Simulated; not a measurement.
Cell and atoms of amorphous carbon (C192):

```xyz
192
Lattice="11.8850 -0.2001 -0.1137 -0.2001 11.8971 -0.1655 -0.1137 -0.1655 11.8602" Properties=species:S:1:pos:R:3 pbc="T T T"
C      6.2215     5.1046     8.6121
C      4.0595     0.1809     9.3751
C     11.6824     8.9609     3.6602
C      9.7518     5.5729     7.6089
C     11.1223     3.8732     6.5900
C      0.8579    10.0860     4.1155
C      5.1471     3.9485     8.4043
C      7.1208     7.9773     0.0787
C      4.7514     0.6027    10.5354
C      2.0351     0.8095     3.9359
C      6.6747     9.8144     1.5519
C      2.8387    10.2870     2.3361
C      6.5079    10.9714    10.3448
C      8.8233     9.6273     6.3799
C      4.7022     6.7318     2.6254
C      2.1843     3.2612     3.4634
C      5.9708     7.2549     0.6569
C      2.0691     7.5127     2.0890
C      5.1361     1.7294    11.6819
C      5.2937     0.9289     5.8139
C      1.6268     0.1739     5.3196
C      7.8390    10.4385     7.1769
C      3.9989     3.8681     6.1855
C     10.1274     6.1398     3.0556
C      2.9523     4.3503     3.9585
C     10.9918    11.2383     1.6025
C      6.9641    11.0601     2.1086
C      6.3852     3.5704     6.4418
C      4.4220     5.5362     1.4821
C      3.9570     0.6741     5.2388
C     10.4616     9.7251     3.3457
C      6.3271     1.4039     4.9487
C      1.8907     0.9293     9.9868
C      5.2598     8.7895     5.7592
C     11.0980     9.0957    11.5780
C      9.0370     6.6834     3.8441
C      2.4919     5.6631    -0.0820
C     11.2407    10.3630    11.1381
C     10.5894     6.9258    11.4117
C      7.1796     3.6913     0.1556
C     11.5940    11.1252     9.8730
C      6.4450     2.3814    11.2638
C      7.1099     2.2709    10.0640
C      9.2782     3.5996    10.2723
C      8.0386     5.6853     4.0835
C     10.0193     9.2479     7.2048
C      5.2916    11.2993    10.8708
C      0.0001     7.7234     7.3159
C      7.2085     9.4341     0.3052
C      3.6065    11.5142     2.4490
C      4.8501     8.2436     7.0460
C      5.4035     7.2663     7.8483
C     11.0311     5.1844     7.1179
C      9.4866    10.2178     5.1298
C      1.5559     1.0987     1.3140
C      8.1463    11.0910     8.3749
C      9.3910     4.9153    10.8786
C      8.7060     4.5980     7.8098
C      1.6104     3.0900     2.1735
C      6.2293     1.0460     3.5340
C      4.3037     3.2790     0.0590
C      7.6536     4.7213     3.0565
C     10.0483     1.9421     5.6443
C      6.2723     6.1651     7.4986
C      1.9373     6.0232     2.3331
C     11.2215     1.5252     5.0382
C      4.3418     4.1720    10.7432
C      4.2851     7.1808     3.9785
C      6.8630     1.5727     7.7092
C     -0.2052     8.0276    11.4051
C     10.8187     0.4639     4.0467
C      2.5814     2.0589    10.4336
C      2.9014     2.9970     9.2290
C      2.4429     6.8949     5.9656
C      3.5306     8.8750     7.2815
C     11.5303     6.5405     2.9200
C      1.1147     8.6196     7.4010
C      2.1621    10.7022     8.2461
C      5.8842     0.7094     7.1602
C     10.4574    10.2050     8.1086
C     10.5123     7.9181     7.2643
C      8.7814     3.3814     7.1129
C      5.2911     6.1157     0.3415
C      7.3868     5.4751     5.2973
C      0.2285     6.3275     6.9978
C      6.5026    10.5542     6.8491
C     10.4068    -0.0173     9.8366
C      5.5934     9.2718     3.6129
C      4.4251    11.0301     8.3784
C      9.7949     1.7369     1.8342
C      1.0777     7.5141    11.7084
C      5.8819     8.9335     2.3342
C      2.5911     0.2871     8.8223
C      9.8776     1.1261    10.5878
C      5.6104     5.9222     9.7223
C      3.4225    10.1655     7.8789
C      2.7783     9.5477     1.0552
C      9.5136    11.1491     8.7467
C      3.7942     8.7899    10.8039
C      6.9433     4.7704    11.4462
C      2.3827     8.1613     6.8432
C     10.3601    10.0004     1.8680
C      3.1406     6.6484     4.6794
C      1.6069     4.4290     6.3318
C      5.5078     5.1938    10.9868
C     10.7177    10.9385     4.4449
C      5.2667     1.2041     1.2411
C      4.2990     3.5847     9.3749
C      0.5347     2.4807     5.2952
C      9.9755     3.0468     6.4937
C      8.6897     4.2825     2.1498
C      8.1441    -0.0335     1.6763
C      9.6030     7.7624     0.1906
C      0.1200     5.3280    10.8780
C     10.0138     4.8185     2.4105
C      7.5898     4.4838     8.7951
C      1.7145     8.2987     3.1733
C      6.4670     4.3913     5.3484
C      0.9200     0.3528    10.7267
C      8.2380     7.2494     6.7496
C      0.3659    11.0774     4.9200
C      0.5778     4.1474    10.1434
C      9.4521     6.9495     7.3870
C      2.9154     5.6034     1.2088
C      5.4914     7.6616     1.9212
C      8.2959     3.3747     1.0081
C      5.6128     3.3335     2.2627
C      4.1448     4.1450     4.8070
C      6.0319    10.4571     4.2805
C     10.6560     5.5836    11.0017
C      6.8509    11.6339     9.0183
C      5.1190     3.5965     7.0043
C      1.6413     2.2740     4.3698
C      8.8185     7.9883     4.5148
C      9.3062     0.7155     3.8684
C      2.0487     4.1620     9.8287
C      0.0717     3.2205     2.1050
C      6.2888     4.2566     3.1749
C      2.7238     3.6380     6.7300
C      4.9720     8.3283     4.4655
C      7.2708     6.2184     6.4756
C      1.0288     9.9148     8.1460
C      1.1322     6.1317    11.4484
C      7.5917     1.8042     5.4754
C      5.4729     4.4041     4.3660
C      5.0035     7.0531     9.2606
C      1.1797     0.7796     2.7347
C     -0.1647    10.4701     8.7586
C      0.4333     3.6477     6.1202
C      2.5901     5.6428     3.7111
C      2.0267     9.6462     3.3707
C      8.4200    -0.1352     0.2707
C      4.5793    -0.0376     1.4240
C      1.4576     5.8983     6.4017
C      2.6320     1.1717     7.5240
C     11.4294     4.3581     2.0996
C      2.0929     8.2581     0.9059
C     11.5831     2.8949     9.8621
C      8.9702     0.7698     2.4831
C      9.0128     2.2542     0.7371
C      3.6674     9.8795    -0.0120
C      5.7649    11.3185     7.8735
C      2.8521     2.4649    11.7654
C      5.7713     1.8584     2.3750
C      5.9031    10.0592     5.6514
C      0.2835     7.9298     3.4767
C      2.6431     2.5189     7.7748
C      6.3822    11.5280     3.3378
C      8.9193     0.9506    11.5960
C      9.3874     9.2471     4.1797
C     10.3131     2.5395    10.2749
C     10.1915     9.0499     0.7603
C      2.7067     0.5833     6.1331
C      2.2572     2.2921     1.0846
C      3.5317     0.5024     3.8556
C      0.4062     5.6998     2.4344
C      8.3100     7.1977    -0.1196
C     11.3902    11.4726     0.3161
C      7.9411     3.4544     9.6869
C      8.1737     5.6222    11.3451
C      4.7392     3.9628     1.4042
C      7.5143    10.4385    11.3321
C      0.7706     0.6304     0.2573
C      4.5102    10.9979     0.1261
C     11.1281     1.8791     2.1115
C      2.9449     4.8188    10.6841
C      7.0640     1.2527     9.0652
C      7.4884     2.6185     6.8110
C      4.2633     7.9647    10.0328
C      8.8502     1.4364     4.9893
C     11.5811     0.5173     2.7143
C      8.3160     8.2918     5.8113
```

Method: PBE-D3(BJ), scalar-relativistic without spin-orbit coupling (plane waves to 420 eV, PAW).

It comes from a melt-quench run on a machine-learned potential (CHGNet), relaxed afterwards by DFT. The hot cell started wider than the set density and was brought back towards it in steps. It is the lowest in DFT energy of 4 quenches. It is a model cell: composition and starting density were chosen by hand, and all elements were melted together. The geometry includes D3(BJ) dispersion. Its density started from a set value of 3.10 and ended at 2.28 g/cm³. The quench (nominally 770 K/ps over its main leg) was far faster than any real one, so the model tends to hold more defects than a real film. One small periodic cell is one sample of the glass; other quenches scatter about these values. Volume and shape were free in the relaxation.

Cut-offs for bonds: C-C 1.78 Å.

Task: Give the coordination numbers, mean bond lengths and angles.

Result: 
```yaml
Mean coordination of C: 3.08 (3 with 2, 170 with 3, 19 with 4)
Mean C-C bond: 1.459 Å (spread 0.065 Å, 296 counted)
Bond angle at C: mean 117.7°, spread 10.3°
```
